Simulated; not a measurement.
Inside the gap of an insulator the Bloch states are evanescent, with a wavenumber k + iκ along the transport direction.

Input:

```
CELL_PARAMETERS angstrom
      4.67922     0.00000     0.00000
      0.00000     6.61741     0.00000
      2.33961     3.30870     2.33961
ATOMIC_POSITIONS crystal
  Rb 0.00000 0.00000 0.00000
  Cl 0.00000 0.50000 0.00000
```

Space group of this cell: Fm-3m, rock salt. The cell is taken as given.

Transport runs along the normal of the first two printed cell vectors, the (110) plane of the conventional cell.

The gap is the functional's own, uncorrected, and κ follows it; spin-orbit coupling is left out. Mid-gap values are interpolated between the computed energies.

Q: Give the band gap and the smallest decay constant κ at mid-gap that the program with r2SCAN yields.

A: Gap 5.55 eV on a 12×12×12 mesh; κ = 0.425 1/Å, at the zone centre.
